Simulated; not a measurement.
## ZrC: energy against strain

ZrC (rock salt, Fm-3m, 13.051 Å³/atom and stress up to 0.01 GPa in the relaxed cell) under an equal strain ε in the (001) plane with the normal axis free, as in a coherent film. PBE in a plane-wave DFT program (PAW, default set), 420 eV, 21×21×21 Γ-centred mesh, Fermi-Dirac smearing 0.10 eV; ions are relaxed, or left where forces stay under 0.02 eV/Å, within the symmetry of each cell.

Here s stands for strain and y for E less E0.

| strain (%) | E less E0 (meV/atom) |
|---|---|
| -3.00 | ? |
| -1.50 | 9.96 |
| -1.00 | 4.34 |
| -0.50 | 1.06 |
| 0.00 | 0.00 |
| 0.50 | 1.05 |
| 1.00 | 4.09 |
| 1.50 | 9.01 |

Fit y against s with a parabola, and predict the withheld value at s = -3.00.

Least squares gives y = 0.000 - 0.2400·s + 4.2152·s². Residuals (row less fit): 0.116, -0.115, -0.114, 0.000, 0.116, 0.115, -0.114; standard error 0.141 (degrees of freedom: 4). The quadratic coefficient over the volume, 4.2152 meV × 10⁴ × 0.1602 / 13.051 Å³, is the biaxial elastic modulus of this plane = about 520 GPa. At the withheld row, y = 0.000 - 0.2400 × (-3.0) + 4.2152 × (-3.0)² = 38.657 meV/atom. The calculation gives 42.12 meV/atom, 3.463 meV/atom above the prediction (8.2 % of the range of y once this row is included). The row lies outside the fitted rows, so this is an extrapolation. From the scatter of the fitted rows alone, a prediction at this place has a standard error of 0.539 meV/atom, so the miss is 6.4 times that.

A polynomial of degree 3 through the 12 other runs of the series gives 41.99 there, so most of the miss is curvature that the fit leaves out. In a metal these values are sensitive to mesh and smearing; energies are taken to zero smearing, stresses follow the free energy. The runs aren't spin-polarised. Rows are the converged runs of the series near zero and its far end; series whose fitted rows scatter by over a few per cent of the range, as at a crossing or softening among them, aren't shown in this form, nor equations of state whose B0' disagrees with the runs' pressures. Most that stay on the fit to the last digits aren't either.
